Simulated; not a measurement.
The reference is TaAs (space group I4_1md, No. 109; a = 3.442 Å, c = 11.714 Å).

The other end (x = 1) is NbAs (space group I4_1md, No. 109): 17.58 Å³/atom, gap zero.

Calculations: r2SCAN, PAW, 500 eV (scalar-relativistic without spin-orbit coupling), earlier PAW set.

Before the change:

The volume per atom comes out as 17.34 Å³.

It is then changed as follows: Nb replaces 16.7 % of the Ta, ordered in a cell of 12 atoms (starting symmetry P1) and fully relaxed.

Starting cell:

```xyz
12
Lattice="3.4441 3.4441 0.0000 -1.7220 1.7220 5.8612 3.4441 -6.8882 0.0000" Properties=species:S:1:pos:R:3 pbc="T T T"
Ta     1.7220    -1.7220     5.8528
Ta     1.7220     1.7220     5.8528
Nb     5.1661    -1.7220     5.8528
Ta     3.4441    -5.1661     2.9222
Ta     3.4441    -1.7220     2.9222
Ta     3.4441     1.7220     2.9222
As     0.0000     0.0000     4.8849
As     3.4441    -3.4441     4.8849
As     3.4441     0.0000     4.8849
As     1.7220     0.0000     1.9543
As     5.1661    -3.4441     1.9543
As     1.7220    -3.4441     1.9543
```

Task: Predict the new mean first-shell distances.

Result: The mean first-shell distances comes out as Ta–As 2.617 Å, Nb–As 2.619 Å.

Task: What happens to the volume per atom?

Result: The volume per atom grows by 0.04 Å³ (17.34 Å³ → 17.38 Å³).

These are small ordered cells, not random alloys; other orderings at the same x differ. Spin-orbit coupling, missing from the scalar runs, can matter with Ta. Whether these cells are dynamically stable was not tested. The final runs are not spin-polarised. TaAs and NbAs are known semimetals, so a zero gap is expected for them.
